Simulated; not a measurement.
# fcc Al (0 0 1) on hexagonal La2O3 (1 0 0) (film strained to the substrate, faces as cut)

A periodic stack without vacuum, fcc Al (0 0 1) on hexagonal La2O3 (1 0 0) (film strained to the substrate, faces as cut): substrate slab O20La12, film Al36, surface cells [[0, 2], [-1, 0]] and [[0, 3], [-2, -1]], film strained by -2.5 and +2.1 %, faces O/O and Al/Al as cut (like faces can put a slab off its formula).

The start was prepared with a machine-learned potential, and the result is one local minimum, with the in-plane cell held and forces under 0.04 eV/Å; the film can end far from its bulk form.

Computed with PBE (plane waves to 420 eV, PAW). Scalar-relativistic, without spin–orbit coupling; the runs are not spin-polarised; PBE gaps are too small against experiment. Its k-point mesh 2×7×1, Fermi–Dirac width 0.05 eV.

* **interface area**: 48.8 Å²
* **period**: 23.86 Å
* **gaps between the outermost planes at the two interfaces**: 0.63 and 1.27 Å
* **Al–La contacts across the interfaces within 1.22 times the sum of covalent radii**: 25, mean 3.62 Å
* **Al–O contacts across the interfaces within 1.22 times the sum of covalent radii**: 8, mean 1.84 Å

```yaml
crystal:
  lattice:
    - [12.37433, -0.00013, 0.12859]
    - [-0.00004, 3.94065, 0.00829]
    - [5.91982, -0.27819, 23.91854]
  atoms:
    - { symbol: O, position: [0.01410, 0.74517, 0.04935] }
    - { symbol: O, position: [0.49092, 0.74560, 0.06541] }
    - { symbol: La, position: [0.08709, 0.24752, 0.08921] }
    - { symbol: La, position: [0.60552, 0.24613, 0.08103] }
    - { symbol: La, position: [0.32200, 0.74989, 0.13469] }
    - { symbol: La, position: [0.82219, 0.74870, 0.12764] }
    - { symbol: O, position: [0.93351, 0.25355, 0.18202] }
    - { symbol: O, position: [0.41009, 0.25185, 0.18196] }
    - { symbol: O, position: [0.28657, 0.24635, 0.07270] }
    - { symbol: O, position: [0.78907, 0.24642, 0.08853] }
    - { symbol: O, position: [0.12905, 0.75044, 0.13773] }
    - { symbol: O, position: [0.62560, 0.74888, 0.13614] }
    - { symbol: La, position: [0.02307, 0.75542, 0.22901] }
    - { symbol: La, position: [0.52538, 0.75184, 0.22697] }
    - { symbol: La, position: [0.25170, 0.25757, 0.27851] }
    - { symbol: La, position: [0.75283, 0.25839, 0.27217] }
    - { symbol: O, position: [0.85095, 0.77139, 0.32372] }
    - { symbol: O, position: [0.34914, 0.74708, 0.34015] }
    - { symbol: O, position: [0.22345, 0.75492, 0.23448] }
    - { symbol: O, position: [0.72313, 0.75498, 0.22793] }
    - { symbol: O, position: [0.05362, 0.25908, 0.27797] }
    - { symbol: O, position: [0.54788, 0.25401, 0.27693] }
    - { symbol: La, position: [0.95362, 0.24623, 0.37048] }
    - { symbol: La, position: [0.45379, 0.26540, 0.37764] }
    - { symbol: La, position: [0.18138, 0.75307, 0.42144] }
    - { symbol: La, position: [0.69383, 0.77747, 0.41219] }
    - { symbol: O, position: [0.76805, 0.37892, 0.47065] }
    - { symbol: O, position: [0.28521, 0.24743, 0.45015] }
    - { symbol: O, position: [0.13983, 0.24809, 0.37347] }
    - { symbol: O, position: [0.65661, 0.27923, 0.36897] }
    - { symbol: O, position: [0.95346, 0.75056, 0.42579] }
    - { symbol: O, position: [0.49465, 0.76639, 0.43525] }
    - { symbol: Al, position: [0.91566, 0.70759, 0.62592] }
    - { symbol: Al, position: [0.26573, 0.73091, 0.61759] }
    - { symbol: Al, position: [0.58729, 0.74121, 0.61207] }
    - { symbol: Al, position: [0.75615, 0.21991, 0.61281] }
    - { symbol: Al, position: [0.09132, 0.21987, 0.63019] }
    - { symbol: Al, position: [0.42589, 0.24207, 0.60609] }
    - { symbol: Al, position: [0.11918, 0.71212, 0.55454] }
    - { symbol: Al, position: [0.47041, 0.76501, 0.51350] }
    - { symbol: Al, position: [0.87627, 0.63460, 0.49693] }
    - { symbol: Al, position: [0.97440, 0.18606, 0.54508] }
    - { symbol: Al, position: [0.28025, 0.22957, 0.52447] }
    - { symbol: Al, position: [0.64409, 0.26472, 0.53018] }
    - { symbol: Al, position: [0.83955, 0.72792, 0.78748] }
    - { symbol: Al, position: [0.16919, 0.73486, 0.79823] }
    - { symbol: Al, position: [0.49604, 0.73536, 0.78626] }
    - { symbol: Al, position: [0.66901, 0.23132, 0.78188] }
    - { symbol: Al, position: [0.00799, 0.23118, 0.79260] }
    - { symbol: Al, position: [0.32968, 0.23604, 0.79215] }
    - { symbol: Al, position: [0.04964, 0.72601, 0.71074] }
    - { symbol: Al, position: [0.37995, 0.73139, 0.70323] }
    - { symbol: Al, position: [0.70760, 0.72530, 0.69870] }
    - { symbol: Al, position: [0.88023, 0.21988, 0.70748] }
    - { symbol: Al, position: [0.21807, 0.22828, 0.70684] }
    - { symbol: Al, position: [0.54281, 0.23463, 0.69914] }
    - { symbol: Al, position: [0.73997, 0.73786, 0.95299] }
    - { symbol: Al, position: [0.04398, 0.74125, 0.97416] }
    - { symbol: Al, position: [0.48762, 0.74157, 0.99360] }
    - { symbol: Al, position: [0.59256, 0.23831, 0.93838] }
    - { symbol: Al, position: [0.89548, 0.24043, 0.95786] }
    - { symbol: Al, position: [0.33724, 0.24168, 0.99609] }
    - { symbol: Al, position: [0.96101, 0.73617, 0.87641] }
    - { symbol: Al, position: [0.27559, 0.73821, 0.92786] }
    - { symbol: Al, position: [0.62201, 0.73442, 0.86313] }
    - { symbol: Al, position: [0.79853, 0.23346, 0.86775] }
    - { symbol: Al, position: [0.13331, 0.23776, 0.88852] }
    - { symbol: Al, position: [0.43793, 0.23605, 0.87494] }
```
